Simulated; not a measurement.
## A series of runs on MgAlCrO4 (P1, 7 atoms in the cell)

```xyz
7
Lattice="2.9358 0.0000 0.0000 0.1337 5.1056 0.0000 0.0968 1.3542 4.9944" Properties=species:S:1:pos:R:3 pbc="T T T"
Mg     3.0848     5.1206     4.0006
Al     0.1396     3.0446     2.3433
Cr     1.4297     0.5805     0.4066
O      0.1136     2.0621     4.0010
O      1.6126     4.1470     3.2139
O      3.0548     4.3988     0.9641
O      1.6171     2.0875     1.6057
```
Moments meant for the start (each program seeds them in its own way; μB, in the order of the atoms Mg Al Cr O O O O): 0.0 0.0 3.0 0.0 0.0 0.0 0.0.

Base run A: PBEsol+U, default PAW files made with PBE run with an electronic-structure code, self-consistent single point.

Its settings: basis.ecutwfc = 30.9 Ry; kpoints.mp_grid.grid = 7 5 4; hamiltonian.xc = pbesol; hamiltonian.pseudopotentials = {kind: paw} (the program's default PAW files); hamiltonian.hubbard.sites = [{species: Cr, l: d, u_eff: 3.7}] eV; magnetization.spin_polarized = true; scf.occupations.method = gaussian; scf.occupations.width = 0.0015 Ry.

The starting cell comes from a database of computed structures (which also holds hypothetical and non-ambient phases and stackings), without a prior relaxation at this level. With one magnetic atom in the cell only a parallel order is possible. With U or open f shells several self-consistent states can exist. In the base run, with a pressure of about -6 GPa the cell is away from its equilibrium volume at this level. The program's pressure includes its estimate of the finite-basis (Pulay) stress.

These are the values that this program gave, and no reference: magnets with a U can end in a higher state.

```tsv
run	change	pressure (GPa)	largest force (eV/Å)	size of the net moment (μB/atom)	k-points
A	base	-5.74	0.385	0.43	71
B	kpoints.mp_grid.grid: 7 5 4 → 4 3 3; hamiltonian.hubbard.sites: [{species: Cr, l: d, u_eff: 3.7}] eV → default [PBEsol]	-7.61	0.701	0.43	19
C	kpoints.mp_grid.grid: 7 5 4 → 5 3 3; hamiltonian.hubbard.sites: [{species: Cr, l: d, u_eff: 3.7}] eV → default [PBEsol]	-7.60	0.668	0.43	23
D	kpoints.mp_grid.grid: 7 5 4 → 6 4 4; hamiltonian.hubbard.sites: [{species: Cr, l: d, u_eff: 3.7}] eV → default [PBEsol]	-7.63	0.688	0.43	52
```

Run B against A: The pressure goes from -5.74 to -7.61 GPa, the largest force goes from 0.385 to 0.701 eV/Å, no clean gap remains on the mesh (levels overlap or are partly filled), against 0.86 eV before and the size of the net moment stays at 0.43 μB/atom.

Run D against A: The pressure goes from -5.74 to -7.63 GPa, the largest force goes from 0.385 to 0.688 eV/Å, no clean gap remains on the mesh (levels overlap or are partly filled), against 0.86 eV before and the size of the net moment stays at 0.43 μB/atom.

Run C against A: The pressure goes from -5.74 to -7.60 GPa, the largest force goes from 0.385 to 0.668 eV/Å, no clean gap remains on the mesh (levels overlap or are partly filled), against 0.86 eV before and the size of the net moment stays at 0.43 μB/atom.

Keys are those of the program.
